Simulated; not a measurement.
## CsI: W on a I site, symmetric start

Consider a 14-atom supercell of CsI in the CsCl type structure (space group Pm-3m, No. 221; a = 4.6100 Å) at its relaxed geometry.

Modification: a neutral W on a I site, symmetric start, atoms relaxed at fixed cell.

All numbers come from Kohn–Sham DFT with the r2SCAN functional, run with PAW and 500 eV plane waves, no spin-orbit coupling. Γ-centred 4×4×4 mesh, Fermi–Dirac width 0.01 eV.

```csv
quantity,base,changed,shift
pressure,0.0 GPa,0.1 GPa,+0.1 GPa
largest displacement of a host atom from its site in the perfect cell,–,0.05 Å,–
mean distance from the defect site to its nearest host atoms,3.99 Å,4.03 Å,+0.04 Å
```

Other magnetic orders, which the real material may have, were not ruled out. In so small a cell the defect repeats every few ångströms: this is an ordered compound, not a dilute defect. The defect started on the symmetric site and kept its symmetry, so it may sit on a saddle. The defect cell is spin-polarised and ends with 5.0 μB.
